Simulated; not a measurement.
# BaHfO3/KNbO3 cubic perovskite (001) superlattice Ba5Hf4K3Nb4O24 on KTaO3, with like interfaces (KNbO3 held in this type, which need not be the stable form; untilted and non-polar, as the cell's symmetry holds it, where a distortion can lie lower)

A (001) superlattice of 4 unit cells of BaHfO3 and 4 of KNbO3 (both in the cubic perovskite type), in-plane lattice that of KTaO3; the first cation plane of KNbO3 is replaced by that of BaHfO3, so both interfaces are alike; the cell holds Ba5O24Hf4Nb4K3 (KNbO3 held in this type, which need not be the stable form; untilted and non-polar, as the cell's symmetry holds it, where a distortion can lie lower).

All values below come from PBE (plane waves to 420 eV, PAW). No spin–orbit coupling; the runs are not spin-polarised. Its k-point mesh 9×9×1, Fermi–Dirac width 0.05 eV.

| Item | Result |
|---|---|
| period | 33.60 Å |
| in-plane lattice vector | 4.025 Å |
| strain of bulk BaHfO3 held on this lattice, in plane and along the normal | -4.32 %, then +2.53 % |
| PBE gap of the superlattice by band count | none: Ba in place of K in one plane gives the cell one extra electron, which dopes it, so that it is metallic (this says nothing of the gaps of the two bulk oxides) |
| band offsets | not given, since the middle of a layer isn't like its bulk (the averaged potential bends, or planes rumple or pair) |

```yaml
crystal:
  lattice:
    - [4.02460, 0.00000, 0.00000]
    - [0.00000, 4.02460, 0.00000]
    - [0.00000, 0.00000, 33.60254]
  atoms:
    - { symbol: Ba, position: [0.00000, 0.00000, 0.00005] }
    - { symbol: O, position: [0.50000, 0.50000, 0.99963] }
    - { symbol: Hf, position: [0.50000, 0.50000, 0.06420] }
    - { symbol: O, position: [0.50000, 0.00000, 0.06427] }
    - { symbol: O, position: [0.00000, 0.50000, 0.06427] }
    - { symbol: Ba, position: [0.00000, 0.00000, 0.12822] }
    - { symbol: O, position: [0.50000, 0.50000, 0.12823] }
    - { symbol: Hf, position: [0.50000, 0.50000, 0.19244] }
    - { symbol: O, position: [0.50000, 0.00000, 0.19244] }
    - { symbol: O, position: [0.00000, 0.50000, 0.19244] }
    - { symbol: Ba, position: [0.00000, 0.00000, 0.25660] }
    - { symbol: O, position: [0.50000, 0.50000, 0.25660] }
    - { symbol: Hf, position: [0.50000, 0.50000, 0.32077] }
    - { symbol: O, position: [0.50000, 0.00000, 0.32077] }
    - { symbol: O, position: [0.00000, 0.50000, 0.32077] }
    - { symbol: Ba, position: [0.00000, 0.00000, 0.38498] }
    - { symbol: O, position: [0.50000, 0.50000, 0.38497] }
    - { symbol: Hf, position: [0.50000, 0.50000, 0.44900] }
    - { symbol: O, position: [0.50000, 0.00000, 0.44894] }
    - { symbol: O, position: [0.00000, 0.50000, 0.44894] }
    - { symbol: Ba, position: [0.00000, 0.00000, 0.51316] }
    - { symbol: O, position: [0.50000, 0.50000, 0.51357] }
    - { symbol: Nb, position: [0.50000, 0.50000, 0.57708] }
    - { symbol: O, position: [0.50000, 0.00000, 0.57310] }
    - { symbol: O, position: [0.00000, 0.50000, 0.57310] }
    - { symbol: K, position: [0.00000, 0.00000, 0.63735] }
    - { symbol: O, position: [0.50000, 0.50000, 0.63407] }
    - { symbol: Nb, position: [0.50000, 0.50000, 0.69740] }
    - { symbol: O, position: [0.50000, 0.00000, 0.69594] }
    - { symbol: O, position: [0.00000, 0.50000, 0.69594] }
    - { symbol: K, position: [0.00000, 0.00000, 0.75660] }
    - { symbol: O, position: [0.50000, 0.50000, 0.75660] }
    - { symbol: Nb, position: [0.50000, 0.50000, 0.81580] }
    - { symbol: O, position: [0.50000, 0.00000, 0.81726] }
    - { symbol: O, position: [0.00000, 0.50000, 0.81726] }
    - { symbol: K, position: [0.00000, 0.00000, 0.87585] }
    - { symbol: O, position: [0.50000, 0.50000, 0.87914] }
    - { symbol: Nb, position: [0.50000, 0.50000, 0.93612] }
    - { symbol: O, position: [0.50000, 0.00000, 0.94010] }
    - { symbol: O, position: [0.00000, 0.50000, 0.94010] }
```
